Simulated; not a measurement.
Consider a 16-atom cell of (Al,Ga)(P,As) started in the zinc blende structure, site fractions Al 0.500, Ga 0.500, P 0.250, As 0.750, short-range order in the first shell -0.17 on the Al/Ga sites and -0.11 on the P/As sites (0 is random, a negative value favours unlike neighbours), space group Ima2 at the end, an ordered arrangement that its symmetry holds. Its start:

```yaml
crystal:
  lattice:
    - [-0.00063, 5.67464, 5.67339]
    - [5.67276, 0.00000, 5.67276]
    - [5.67339, 5.67464, -0.00063]
  atoms:
    - { symbol: Al, position: [0.98554, 0.00388, 0.00670] }
    - { symbol: Ga, position: [0.99942, 0.00058, 0.49942] }
    - { symbol: Ga, position: [0.98426, 0.50464, 0.00645] }
    - { symbol: Ga, position: [0.99942, 0.50058, 0.49942] }
    - { symbol: Al, position: [0.50873, 0.99127, 0.00873] }
    - { symbol: Ga, position: [0.50645, 0.00464, 0.48426] }
    - { symbol: Al, position: [0.50873, 0.49127, 0.00873] }
    - { symbol: Al, position: [0.50670, 0.50388, 0.48554] }
    - { symbol: As, position: [0.12975, 0.12355, 0.12084] }
    - { symbol: As, position: [0.12539, 0.12336, 0.62788] }
    - { symbol: As, position: [0.12975, 0.62587, 0.12084] }
    - { symbol: As, position: [0.12788, 0.62336, 0.62539] }
    - { symbol: P, position: [0.62283, 0.12684, 0.12349] }
    - { symbol: As, position: [0.62084, 0.12587, 0.62975] }
    - { symbol: P, position: [0.62349, 0.62684, 0.12283] }
    - { symbol: As, position: [0.62084, 0.62355, 0.62975] }
```

The mixing enthalpy is taken against the end members in the zinc blende type, relaxed in the same cell and mesh.

The numbers are results of PBE (plane waves to 420 eV, PAW), not measurements. Scalar-relativistic, without spin–orbit coupling; PBE gaps are too small against experiment. Its k-point mesh 4×4×4, Fermi–Dirac width 0.01 eV.

```
end member  weight  volume per atom (Å³)  PBE gap (eV)
----------  ------  --------------------  ------------
AlP          0.125                 20.91          1.63
AlAs         0.375                 23.52          1.51
GaP          0.125                 20.88          1.57
GaAs         0.375                 23.70          0.16
```

Task: Predict the alloy's volume, bond lengths, mixing enthalpy and gap.

Result: The volume per atom comes out as 22.87 Å³ and the As–Ga bonds is 2.471 Å on average, from 2.463 to 2.482 (14). The Al–As bonds is 2.475 Å on average, from 2.468 to 2.484 (10) and the Al–P bonds is 2.417 Å on average, from 2.405 to 2.423 (6). The Ga–P bonds is 2.413 Å on average, from 2.413 to 2.413 (2). The mixing enthalpy per site of the first mixed sublattice is 11 meV, the departure of the mean lattice parameter from Vegard's line comes out as under 0.15 %, inside the noise of the relaxations and the PBE gap over the mesh and listed points off it is 1.02 eV.
